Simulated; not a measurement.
System: interstitial Li in TiO2 (Pbca) (charge state +1). Method: PBE, PAW (plane waves to 420 eV).

96-site cell at the relaxed PBE lattice, the Γ point alone, smearing 0.01 eV, spin-restricted, no finite-size correction. Energies are static. The charge state is imposed; whether it is stable for some Fermi level was not computed. Sites that were not tried may lie lower.

Barriers: single points on a 2×2×2 k-point mesh shifted by half a step at the bands' geometries.

The step: Li moves alone to another site. Atoms about the jump, Cartesian Å from the middle of the jump, before and after:

| atom | x0 | y0 | z0 | x1 | y1 | z1 |
|---|---|---|---|---|---|---|
| Li1 | -1.29 | 0.00 | 0.76 | 1.29 | 0.00 | -0.76 |
| O2 | 0.54 | 0.88 | 0.61 | 0.59 | 0.95 | 0.63 |
| O3 | -0.84 | -1.60 | -0.73 | -0.81 | -1.65 | -0.76 |
| O4 | -0.07 | 0.75 | -2.21 | -0.01 | 0.71 | -2.09 |
| O5 | -2.00 | 0.95 | -0.63 | -2.00 | 0.95 | -0.57 |
| O6 | -0.81 | -1.32 | 1.98 | -0.83 | -1.30 | 1.99 |
| Ti7 | -1.74 | -0.37 | -1.96 | -1.71 | -0.37 | -1.85 |
| O8 | 1.76 | -1.69 | 0.78 | 1.75 | -1.60 | 0.73 |
| Ti9 | -0.33 | 2.05 | -0.93 | -0.40 | 2.12 | -0.86 |
| Ti10 | 0.96 | -0.42 | 1.95 | 0.85 | -0.37 | 1.96 |
| Ti11 | 0.83 | -2.59 | -0.88 | 0.86 | -2.70 | -0.88 |
| O12 | 1.75 | -1.30 | -1.97 | 1.77 | -1.32 | -1.98 |
| Ti13 | -1.73 | -2.70 | 0.88 | -1.72 | -2.59 | 0.89 |
| Ti14 | 0.87 | -0.36 | -3.65 | 0.86 | -0.39 | -3.65 |
| Ti15 | 2.23 | 2.00 | 0.85 | 2.26 | 2.05 | 0.93 |
| O16 | -0.09 | -3.72 | 0.57 | -0.07 | -3.70 | 0.57 |
| O17 | -0.83 | -1.30 | -3.53 | -0.83 | -1.29 | -3.52 |
| O18 | 3.17 | 0.92 | -0.57 | 3.12 | 0.88 | -0.61 |
| O19 | -1.24 | 2.96 | 0.76 | -1.24 | 2.98 | 0.78 |

Q: Give the saddle-point geometry and the barrier.

A: 
| atom | x | y | z |
|---|---|---|---|
| Li1 | -0.14 | -0.27 | -0.23 |
| O2 | 0.66 | 0.99 | 0.68 |
| O3 | -0.87 | -1.76 | -0.85 |
| O4 | -0.05 | 0.68 | -2.09 |
| O5 | -1.90 | 0.87 | -0.53 |
| O6 | -0.79 | -1.24 | 1.87 |
| Ti7 | -1.86 | -0.32 | -2.02 |
| O8 | 1.73 | -1.64 | 0.79 |
| Ti9 | -0.35 | 2.16 | -0.91 |
| Ti10 | 0.95 | -0.35 | 2.07 |
| Ti11 | 0.85 | -2.70 | -0.91 |
| O12 | 1.72 | -1.30 | -1.94 |
| Ti13 | -1.71 | -2.58 | 0.85 |
| Ti14 | 0.84 | -0.35 | -3.59 |
| Ti15 | 2.26 | 2.02 | 0.91 |
| O16 | -0.06 | -3.72 | 0.56 |
| O17 | -0.87 | -1.26 | -3.55 |
| O18 | 3.19 | 0.93 | -0.54 |
| O19 | -1.21 | 2.98 | 0.74 |
It lies 0.71 eV above the start and 0.71 eV above the end. The saddle point's order was not checked.
